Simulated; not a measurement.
Input for (Hf,Zr)SiO4 alloy cell HfZrO8Si2 (zircon start):

Input:
```yaml
crystal:
  lattice:
    - [0.000000014, -0.000000049, -6.037074112]
    - [-0.000000062, 6.658232972, 0.000000054]
    - [6.659151292, -0.000000062, -0.000000015]
  atoms:
    - { symbol: Hf, position: [-0.000800913, -0.000000018, 0.00000002] }
    - { symbol: Zr, position: [0.500319019, 0.500000001, 0.500000017] }
    - { symbol: Zr, position: [0.749681021, 0.499999945, -0.000000021] }
    - { symbol: Hf, position: [0.250800827, -0.000000018, 0.500000023] }
    - { symbol: Si, position: [0.751912347, 0.000000018, 0.499999974] }
    - { symbol: Si, position: [0.248406078, 0.499999985, -0.000000032] }
    - { symbol: Si, position: [0.498087675, 0.000000034, -0.000000019] }
    - { symbol: Si, position: [0.001593925, 0.499999999, 0.499999995] }
    - { symbol: O, position: [0.180173385, 0.314575827, 0.499999931] }
    - { symbol: O, position: [0.681317117, 0.817870504, -0.000000029] }
    - { symbol: O, position: [0.932380835, 0.000000006, 0.684089764] }
    - { symbol: O, position: [0.42927444, 0.499999966, 0.183594584] }
    - { symbol: O, position: [0.681317088, 0.182129559, 1.000000027] }
    - { symbol: O, position: [0.180173451, 0.685424131, 0.50000011] }
    - { symbol: O, position: [0.932380791, 0.000000022, 0.315910163] }
    - { symbol: O, position: [0.429274525, 0.500000126, 0.816405461] }
    - { symbol: O, position: [0.568682962, 0.182129515, 0.499999983] }
    - { symbol: O, position: [0.06982655, 0.685424114, 0.000000005] }
    - { symbol: O, position: [0.317619151, -0.000000009, 0.184089799] }
    - { symbol: O, position: [0.820725583, 0.500000038, 0.683594518] }
    - { symbol: O, position: [0.568682924, 0.817870415, 0.500000031] }
    - { symbol: O, position: [0.069826624, 0.314575819, 0.000000019] }
    - { symbol: O, position: [0.820725521, 0.499999972, 0.316405446] }
    - { symbol: O, position: [0.31761914, -0.000000004, 0.815910213] }
basis:
  ecutwfc: 420
  ecutrho_ratio: 4
  xc_grid: 2
kpoints:
  mp_grid: { grid: [4, 4, 4] }
  band_path: { path: [VBM, CBM], npoints: 4 }
hamiltonian:
  xc: pbe
  dispersion: none
  pseudopotentials: { kind: paw }
scf:
  n_extra_bands: 16
  occupations: { method: fermi_dirac, width: 0.01 }
output:
  forces: true
  stress: true
  eigenstates:
    kpoints:
      - [0.0, 0.0, 0.0]
      - [-0.5, -0.5, 0.0]
      - [-0.5, 0.0, -0.5]
      - [0.0, -0.5, -0.5]
    e_range: [-4.0, 6.0]
    localisation: true
relax:
  f_tol: 0.03
  max_steps: 90
  cell: { stress_tol: 0.15 }
```

All values below come from PBE (plane waves to 420 eV, PAW). Spin–orbit coupling is left out. Its k-point mesh 4×4×4, Fermi–Dirac width 0.01 eV.

What does the end of the output print (band table and long remarks left out, numbers rounded to eight decimals)?


```
SCF converged after 4 iterations
Free energy (F): -51468.183732 eV
Harris-Foulkes:  -51468.183732 eV  (|F-HF|=3.20e-10)
Internal energy: -51468.183732 eV  (E = F + TS)
E sigma→0 (E₀):  -51468.183732 eV
Fermi energy:    11.002554 eV
--- Per-component energies (eV) ---
  E_band       = -577.872705
  E_kinetic    = 4515.049351
  E_local      = -21525.284649  (includes V_loc(G=0)·N_el)
  E_nonlocal   = -1471.991016
  E_hartree    = 9208.459842
  E_xc         = -2334.794449
  E_vxc        = -2621.392235  (∫ρ·V_xc dr)
  E_paw        = -24344.820078  (= ΣΔE_a)
  E_vpaw       = 2108.786866  (= ΣTr[D̂ρ^β])
  E_aug_tail   = 0.040069  (compensation charges beyond the density's cutoff)
  E_ewald      = -15514.842801
  E_smearing   = 0.000000  (= −TS)
  E_closure    = 0.000000  (closes the sum)
  Σ components = -51468.183732   (vs F -51468.183732, Δ=0.00e0)
--- Forces (eV/Å), atoms counted from 1 ---
  atom   1  Hf     0.00000000    0.00000000    -0.00162022
  atom   2  Zr    0.00000000     0.00000000     0.00172659
  atom   3  Zr     0.00000000    0.00000000    -0.00172659
  atom   4  Hf    0.00000000     0.00000000     0.00162022
  atom   5  Si    0.00000000     0.00000000     0.00381659
  atom   6  Si     0.00000000    0.00000000    -0.00167309
  atom   7  Si     0.00000000    0.00000000    -0.00381659
  atom   8  Si    0.00000000     0.00000000     0.00167309
  atom   9  O     0.00000000     0.00250139     0.00314573
  atom  10  O      0.00000000    -0.00076636    -0.00082862
  atom  11  O     -0.00099990    0.00000000    -0.00338226
  atom  12  O      0.00012120     0.00000000     0.00304299
  atom  13  O      0.00000000     0.00076636    -0.00082862
  atom  14  O     0.00000000    -0.00250139     0.00314573
  atom  15  O      0.00099990    0.00000000    -0.00338226
  atom  16  O     -0.00012120     0.00000000     0.00304299
  atom  17  O     0.00000000     0.00076636     0.00082862
  atom  18  O      0.00000000    -0.00250139    -0.00314573
  atom  19  O     -0.00099990     0.00000000     0.00338226
  atom  20  O      0.00012120    0.00000000    -0.00304299
  atom  21  O     0.00000000    -0.00076636     0.00082862
  atom  22  O      0.00000000     0.00250139    -0.00314573
  atom  23  O     -0.00012120    0.00000000    -0.00304299
  atom  24  O      0.00099990     0.00000000     0.00338226
  max |Σ_I F_I| component: 1.30e-18 eV/Å
--- Stress (GPa, compression-positive) ---
       -0.001647      0.000000       0.000000
       0.000000       0.005947      0.000000
        0.000000      0.000000      -0.053184
  P = ⅓ Tr σ = -0.0163 GPa (-0.163 kbar)
--- Relaxed structure (5 steps of the walk, 5 accepted, 1 SCFs on fresh bases) ---
  F+E_penalty+E_count = -51468.18373249 eV   max|allowed force component| = 3.817e-3 eV/Å   (the final SCF, on the basis selected at the relaxed cell)
  cell:  # Å, volume = 267.0878 Å³
    - [0.0, 0.0, -6.01981970]
    - [0.0, 6.66087540, 0.0]
    - [6.66099689, 0.0, 0.0]
  atoms:
    - { symbol: Hf, position: [-0.00037947, 0.0, 0.0] }
    - { symbol: Zr, position: [0.50038689, 0.50000000, 0.5] }
    - { symbol: Zr, position: [0.74961311, 0.5, 0.0] }
    - { symbol: Hf, position: [0.25037947, 0.0, 0.50000000] }
    - { symbol: Si, position: [0.75061837, 0.0, 0.5] }
    - { symbol: Si, position: [0.24937017, 0.50000000, 0.0] }
    - { symbol: Si, position: [0.49938163, 0.0, 0.0] }
    - { symbol: Si, position: [0.00062983, 0.50000000, 0.50000000] }
    - { symbol: O, position: [0.18040284, 0.31537891, 0.5] }
    - { symbol: O, position: [0.68100521, 0.81663994, 0.0] }
    - { symbol: O, position: [0.93129578, 0.0, 0.68409007] }
    - { symbol: O, position: [0.43006077, 0.50000000, 0.18389589] }
    - { symbol: O, position: [0.68100521, 0.18336006, 1.0] }
    - { symbol: O, position: [0.18040284, 0.68462109, 0.5] }
    - { symbol: O, position: [0.93129578, 0.0, 0.31590993] }
    - { symbol: O, position: [0.43006077, 0.50000000, 0.81610411] }
    - { symbol: O, position: [0.56899479, 0.18336006, 0.50000000] }
    - { symbol: O, position: [0.06959716, 0.68462109, 0.0] }
    - { symbol: O, position: [0.31870422, 0.0, 0.18409007] }
    - { symbol: O, position: [0.81993923, 0.5, 0.68389589] }
    - { symbol: O, position: [0.56899479, 0.81663994, 0.50000000] }
    - { symbol: O, position: [0.06959716, 0.31537891, 0.0] }
    - { symbol: O, position: [0.81993923, 0.50000000, 0.31610411] }
    - { symbol: O, position: [0.31870422, 0.0, 0.81590993] }
```

Cost: about 6 core-minutes (a rough figure).
